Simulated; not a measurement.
# MgCl2 (R-3m, No. 166): cohesive energy by level of theory

No measured value is used here.

```csv
level (code),value (eV/atom),cell (Å³/atom)
LDA,3.86,20.95
PBE-D3(BJ),3.57,22.25
r²SCAN+rVV10,3.71,22.15
```

LDA, PBE-D3(BJ), r²SCAN+rVV10: the relaxation could not lower the start's symmetry, so the cell can be a saddle point above a distorted one. Each level is taken at its own relaxed cell. Cutoffs differ between the levels. The program's density-functional and Hartree–Fock values are scalar-relativistic unless marked +SOC, with PAW data made under PBE.

The program is a code for electronic structure.
